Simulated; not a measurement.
A relaxation of the atoms of K2Te (antifluorite, Fm-3m; the displaced start has I4mm symmetry; 3 atoms in the cell) with the program.

Method: LDA (PW92), default PAW files made with PBE (plane waves).

The change in words: one atom moved by 0.15 angstrom; relax: default → atoms; relax.f_tol: default → 0.05 eV/Å. Reference geometry:
```yaml
crystal:
  lattice:
    - [0.00000, 4.07073, 4.07073]
    - [4.07073, 0.00000, 4.07073]
    - [4.07073, 4.07073, 0.00000]
  atoms:
    - { symbol: K, position: [0.75000, 0.75000, 0.75000] }
    - { symbol: K, position: [0.25000, 0.25000, 0.25000] }
    - { symbol: Te, position: [0.00000, 0.00000, 0.00000] }
```

Reference input (self-consistent single point, DFT, LDA (PW92), plane waves, default PAW files made with PBE): basis.ecutwfc = 420 eV; kpoints.mp_grid.grid = 5 5 5; hamiltonian.xc = lda; hamiltonian.pseudopotentials = {kind: paw} (the program's default PAW files); scf.occupations.method = fixed. This run's input differs from it in these lines:

Input:
```diff
@@ -9,3 +9,3 @@
     - { symbol: K, position_ang: [2.03536700, 2.03536700, 2.03536700] }
-    - { symbol: Te, position_ang: [0.00000000, 0.00000000, 0.00000000] }
+    - { symbol: Te, position_ang: [0.00000000, 0.00000000, 0.14999841] }
 basis:
@@ -22,2 +22,4 @@
     method: fixed
+relax:
+  f_tol: 0.05
 output:
```

Output, abridged:

```
   [... SCF lines of the steps left out ...]
relax step   1: F+E_penalty+E_count = -9822.77136247 eV  Δ(F+E_penalty+E_count) = +0.000e0 eV  max|allowed force component| = 2.528e-1 eV/Å  Δτ_max = 0.0000 Å  (6 SCF iters, dr2 threshold 6.25e-5 eV, accepted)
relax step   2: F+E_penalty+E_count = -9822.78485329 eV  Δ(F+E_penalty+E_count) = -1.349e-2 eV  max|allowed force component| = 1.353e-1 eV/Å  Δτ_max = 0.0463 Å  (4 SCF iters, dr2 threshold 3.99e-6 eV, accepted)
relax step   3: F+E_penalty+E_count = -9822.79032989 eV  Δ(F+E_penalty+E_count) = -5.477e-3 eV  max|allowed force component| = 4.814e-3 eV/Å  Δτ_max = 0.0518 Å  (5 SCF iters, accepted)
the relaxation is at rest under the 8 symmetry operations that the run kept from its start: a minimum is not shown …
Stability not checked: this state was not tested for a lower state beside it, because too few of the mixer's solves of this state at the end of the SCF gave a …
Free energy (F): -9822.790330 eV
Internal energy: -9822.790330 eV  (E = F + TS)
E sigma→0 (E₀):  -9822.790330 eV
Fermi energy:    2.316053 eV
--- Forces (eV/Å), atoms counted from 1 ---
  atom   1  K      0.00000000     0.00000000     0.00243275
  atom   2  K      0.00000000    -0.00000000     0.00243275
   [... lines left out ...]
  F+E_penalty+E_count = -9822.79032989 eV   max|allowed force component| = 4.814e-3 eV/Å
  atoms:
    - { symbol: K, position: [0.7560210923604275, 0.7560210923604275, 0.7439789076395721] }
    - { symbol: K, position: [0.25602109236042764, 0.25602109236042764, 0.2439789076395722] }
    - { symbol: Te, position: [0.006381815717394817, 0.006381815717394817, -0.006381815717394817] }
```

The run converged.  The full log also holds: “iter 4 did not close the SCF: its close was put off for the readings that it lacked (scf_convergence_deferred on its scf_iter line)”. The full log also holds: “iter 5 did not close the SCF: its close was put off for the readings that it lacked (scf_convergence_deferred on its scf_iter line)”.

Summary of the result:
| Item | Value |
|---|---|
| Free energy E − TS (on the zero of these files) | -9822.7903 eV |
| Top of the valence band (on the code's own zero) | 2.32 eV |
| Gap on the k-point mesh | 1.97 eV |
| Pressure | -1.13 GPa |
| Largest force (vector length) | 0.005 eV/Å |
| Relaxation steps | 3 |

The starting cell comes from a database of computed structures (which also holds hypothetical and non-ambient phases and stackings), without a prior relaxation at this level. Its lattice was rescaled by up to half a per cent. For this run, on top of that: one atom moved by 0.15 angstrom. Spin-orbit coupling is off. The relaxation keeps the symmetry of its start, so its end need not be a minimum. The program's pressure includes its estimate of the finite-basis (Pulay) stress.
